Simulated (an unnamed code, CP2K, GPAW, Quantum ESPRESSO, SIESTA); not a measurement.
## One structure in several programs: PtS₂ (P-3m1, 3 atoms in the cell)

Relaxation of cell and atoms.

```
PtS2
1.0
    3.50474     0.00000     0.00000
   -1.75237     3.03519     0.00000
    0.00000     0.00000     5.52767
Pt S
1 2
Direct
  0.00000   0.00000   0.00000
  0.66667   0.33333   0.77966
  0.33333   0.66667   0.22034
```

Shared settings, as the unnamed code writes them: kpoints.mp_grid.grid = 6 6 3; scf.occupations.method = fermi_dirac; scf.occupations.width = 0.05 eV. Potentials and cutoffs stand in the table.

```json
[
 {"code": "unnamed code", "model": "PBE, default PAW files", "final volume (Å³/atom)": "23.95", "gap on the mesh (eV)": "1.804", "cutoff": "default"},
 {"code": "Quantum ESPRESSO", "model": "PBE, PSlibrary ultrasoft (PBE) pseudopotentials", "final volume (Å³/atom)": "23.25", "gap on the mesh (eV)": "1.715", "cutoff": "45 Ry"},
 {"code": "SIESTA", "model": "GGA PBE, numerical atomic orbitals DZP, PseudoDojo PBE standard norm-conserving potentials (rewritten from UPF to PSML)", "final volume (Å³/atom)": "18.96", "gap on the mesh (eV)": "0.488", "cutoff": "grid 350 Ry"},
 {"code": "CP2K", "model": "PBE, GPW, DZVP-MOLOPT-SR-GTH basis, GTH-PBE potentials (GTH_POTENTIALS)", "final volume (Å³/atom)": "21.63", "gap on the mesh (eV)": "1.528", "cutoff": "grid 500 Ry"},
 {"code": "GPAW", "model": "PBE, GPAW PAW datasets PBE (gpaw-data 1.0.1)", "final volume (Å³/atom)": "23.31", "gap on the mesh (eV)": "1.718", "cutoff": "550 eV"}
]
```

Gaps are read on the mesh. PtS₂ is a layered crystal, and none of these runs has a dispersion correction. PBE alone hardly binds the layers, so the final volume rests largely on a soft interlayer spacing that small differences in basis or stress can shift, and the gap changes with it. These volumes and gaps are no guide to the real crystal.

On the unnamed code's run: spin-orbit coupling is off.

The spread over the programs that give each value: final volume within 4.99 Å³/atom; gap on the mesh within 1.316 eV.

SIESTA and CP2K use small atom-centred bases, whose incompleteness enters pressures, forces and empty levels differently from a plane-wave cutoff. The programs treat the finite-basis stress differently while the cell relaxes: the unnamed code adds an estimate of it.

The starting cell comes from a database of computed structures (which also holds hypothetical and non-ambient phases and stackings), without a prior relaxation at this level. Its lattice was rescaled by a random factor within 2.5 % of one.

Keys are those of the unnamed code.
